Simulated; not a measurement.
## fluorite-type NiSi2 (1 1 1) on diamond (1 1 1) (film strained to the substrate, started from cuts of the bulks and a machine-learned relaxation; slabs C98 and Ni9Si18, which can lie off the formulas; of A or B type as the cell shows)

A periodic stack without vacuum, fluorite-type NiSi2 (1 1 1) on diamond (1 1 1) (film strained to the substrate, started from cuts of the bulks and a machine-learned relaxation; slabs C98 and Ni9Si18, which can lie off the formulas; of A or B type as the cell shows): substrate slab C98, film Ni9Si18, surface cells [[-2, 3], [-3, 1]] and [[1, -2], [2, -1]], film strained by +0.2 and +0.2 %, outermost planes C/C and Si/Si as cut, with both slabs on their formulas. The diamond is cut through its closely spaced double layers, which leaves each outermost C atom with three broken bonds before contact instead of the one of the usual (1 1 1) face; the barriers belong to this unusual termination.

The start was prepared with a machine-learned potential, and the result is one local minimum, with the in-plane cell held and forces under 0.04 eV/Å; the film can end far from its bulk form.

The numbers are results of PBE (plane waves to 420 eV, PAW), not measurements. Spin–orbit coupling is left out; the runs are not spin-polarised; PBE gaps are too small against experiment. Its k-point mesh 5×5×1, Fermi–Dirac width 0.05 eV.

```
Item                                                                                      Result
-------------------------------------------------------------------------------  ---------------
interface area                                                                           38.7 Å²
period                                                                                   24.41 Å
heights between the nearest atoms of the two slabs at the two interfaces         1.13 and 1.14 Å
C–Si contacts across the interfaces within 1.22 times the sum of covalent radii  12, mean 1.92 Å
C–Ni contacts across the interfaces within 1.22 times the sum of covalent radii   4, mean 2.14 Å
hole barrier (PBE)                                                                       0.50 eV
electron barrier (PBE)                                                                   3.62 eV
```

```
Ni9C98Si18
1.0
    6.68171    -0.00002     0.02536
    3.34082     5.78655     0.02713
    4.26932     2.47158    24.42796
C Ni Si
98 9 18
Direct
  0.08758   0.90697   0.03019
  0.76368   0.76702   0.02697
  0.34073   0.43304   0.02536
  0.49710   0.50677   0.02866
  0.04260   0.13804   0.02351
  0.67690   0.03684   0.02953
  0.50431   0.95872   0.02905
  0.09728   0.80593   0.08982
  0.81140   0.65770   0.08700
  0.24996   0.37580   0.08577
  0.52635   0.50934   0.08766
  0.97021   0.21751   0.08421
  0.67222   0.07396   0.08909
  0.39713   0.93772   0.08938
  0.71651   0.25959   0.10632
  0.42628   0.12253   0.11117
  0.85325   0.83337   0.11148
  0.14553   0.97860   0.11039
  0.57012   0.68867   0.10977
  0.27973   0.55343   0.11067
  0.00222   0.40855   0.10296
  0.68792   0.23433   0.17147
  0.39787   0.09532   0.17348
  0.82781   0.80576   0.17363
  0.11571   0.95133   0.17319
  0.54283   0.66199   0.17286
  0.25486   0.52290   0.17324
  0.97232   0.37903   0.17063
  0.29532   0.70283   0.19422
  0.00908   0.55887   0.19368
  0.43884   0.27491   0.19376
  0.72587   0.41565   0.19275
  0.15166   0.13341   0.19379
  0.86750   0.98856   0.19375
  0.58031   0.84523   0.19417
  0.26784   0.67516   0.25730
  0.98195   0.53119   0.25711
  0.41149   0.24668   0.25715
  0.69760   0.38847   0.25677
  0.12417   0.10503   0.25720
  0.83940   0.96116   0.25717
  0.55319   0.81757   0.25734
  0.87781   0.14240   0.27834
  0.59229   0.99893   0.27833
  0.02052   0.71345   0.27815
  0.30587   0.85677   0.27834
  0.73517   0.56969   0.27823
  0.44961   0.42765   0.27816
  0.16354   0.28498   0.27830
  0.85029   0.11474   0.34175
  0.56483   0.97094   0.34174
  0.99294   0.68584   0.34154
  0.27854   0.82894   0.34167
  0.70791   0.54192   0.34169
  0.42163   0.39996   0.34154
  0.13604   0.25728   0.34163
  0.46032   0.58068   0.36261
  0.17325   0.43887   0.36266
  0.60305   0.15281   0.36261
  0.88966   0.29518   0.36317
  0.31700   0.01014   0.36280
  0.03117   0.86795   0.36276
  0.74690   0.72258   0.36275
  0.43299   0.55271   0.42575
  0.14499   0.41173   0.42610
  0.57554   0.12532   0.42569
  0.86271   0.26680   0.42718
  0.28982   0.98261   0.42619
  0.00327   0.84037   0.42616
  0.71948   0.69437   0.42622
  0.04404   0.01962   0.44847
  0.75549   0.87745   0.44667
  0.18302   0.59325   0.44644
  0.47263   0.73378   0.44629
  0.89945   0.44763   0.44928
  0.61642   0.30404   0.44705
  0.32710   0.16671   0.44672
  0.01897   0.98810   0.51366
  0.72522   0.85088   0.50925
  0.15609   0.56719   0.50875
  0.44526   0.70545   0.50843
  0.87020   0.41841   0.51697
  0.58994   0.27541   0.51012
  0.30008   0.14151   0.50951
  0.62102   0.45594   0.53289
  0.34099   0.32468   0.53052
  0.76913   0.02338   0.53229
  0.06133   0.17075   0.53573
  0.47287   0.89365   0.53006
  0.20474   0.73560   0.53085
  0.90306   0.61092   0.53415
  0.51234   0.43848   0.59288
  0.32082   0.37325   0.59084
  0.77116   0.91445   0.59133
  0.14109   0.08338   0.59642
  0.37223   0.90659   0.58967
  0.24252   0.62448   0.59040
  0.84627   0.67972   0.59460
  0.78891   0.59213   0.67717
  0.08233   0.97246   0.68402
  0.43852   0.27467   0.68959
  0.38246   0.89557   0.81003
  0.70968   0.23824   0.81453
  0.04499   0.57702   0.80573
  0.98898   0.19319   0.93481
  0.30444   0.48907   0.94288
  0.65513   0.83781   0.93204
  0.13247   0.29089   0.64657
  0.42795   0.65430   0.64282
  0.77250   0.96388   0.66116
  0.42546   0.92355   0.71210
  0.74646   0.28073   0.71771
  0.09295   0.60878   0.70905
  0.73243   0.57685   0.77495
  0.05382   0.92469   0.77794
  0.39300   0.25010   0.78125
  0.03361   0.22635   0.84112
  0.35895   0.54980   0.84523
  0.70197   0.88812   0.84011
  0.32310   0.85062   0.90799
  0.66636   0.18507   0.91106
  0.00348   0.53191   0.90251
  0.64085   0.50305   0.95898
  0.96168   0.85009   0.97700
  0.30524   0.14678   0.97348
```
